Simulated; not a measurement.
This concerns the reaction energy. Reaction: 2 SnO (P4/nmm) → SnO2 (rutile) + Sn (white tin). Negative: the products are lower in energy.

SnO2 (rutile, P4₂/mnm), 6 atoms in the cell. Conventional cell: a = 4.7933 Å, b = 4.7933 Å, c = 3.2303 Å, α = 90.00°, β = 90.00°, γ = 90.00°.

SnO (P4/nmm), 4 atoms in the cell; metallic (partly filled levels) with PBE. Conventional cell: a = 3.8369 Å, b = 3.8369 Å, c = 4.7605 Å, α = 90.00°, β = 90.00°, γ = 90.00°.

Setting: static, neutral cells (PAW) whose structures rest at the PBE+D3(BJ) level. The program runs with its default PAW set. Other levels take these structures. HSE06 runs on coarser k-point meshes, mended by the PBE difference between the two meshes. Some cells are metallic or hold partly filled levels, where a hybrid on a coarse mesh is less sure. The lattices are those relaxed with PBE+D3(BJ), so at other levels the solids can be strained, which adds to the spread. A dispersion term (D3(BJ), or D4 for r2SCAN) was computed beside these levels and is taken off wherever the name lacks it. The runs are scalar-relativistic, without spin-orbit coupling. The state moves with the level: SnO (P4/nmm) is free of partly filled levels with HSE06 but metallic or partly filled with PBE.

Levels: PBE, PBE+D3(BJ), PBEsol, r2SCAN, r2SCAN+D4, HSE06.

Problem. Is the change downhill or uphill at each level?

Solution. uphill: PBE (0.23), PBE+D3(BJ) (0.13), PBEsol (0.10); too close to call: r2SCAN (-0.05); downhill: r2SCAN+D4 (-0.09), HSE06 (-0.12) (values in eV; within 0.05 eV of zero counts as too close to call). The levels span 0.35 eV, from HSE06 (-0.12) to PBE (0.23). They disagree on the sign.
